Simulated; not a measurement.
Given:

```
MoSe2
1.0
    3.16460     0.00000     0.00000
    1.58230     2.74062     0.00000
    0.00000     0.00000    12.91418
Mo Se
2 4
Direct
  0.33333   0.33333   0.25000
  0.66667   0.66667   0.75000
  0.33333   0.33333   0.61712
  0.66667   0.66667   0.11712
  0.66667   0.66667   0.38288
  0.33333   0.33333   0.88288
```

No spin polarisation.

All numbers come from PBE-D3(BJ) (PAW, scalar-relativistic without spin-orbit coupling), earlier PAW set. Γ-centred 12×12×3 mesh, Fermi–Dirac width 0.05 eV.

Predict the width of the top valence band, electron mass and smallest direct gap.

The width of the top valence band is 1.10 eV and the electron mass (principal values) is 0.37, 0.39, 0.52 mₑ (off the special points). The smallest direct gap is 1.42 eV.

The cells carry an imposed strain or load. Effective masses come from finite differences of ±0.01 Å⁻¹. Whether these cells are dynamically stable was not tested. The cell was made from MoSe2 in the 2H-MoS2 type structure (space group P6_3/mmc, No. 194; layered, stacked along the Cartesian z axis) by this change: biaxial strain −3.43 %, plane normal [001], relaxed out of plane.
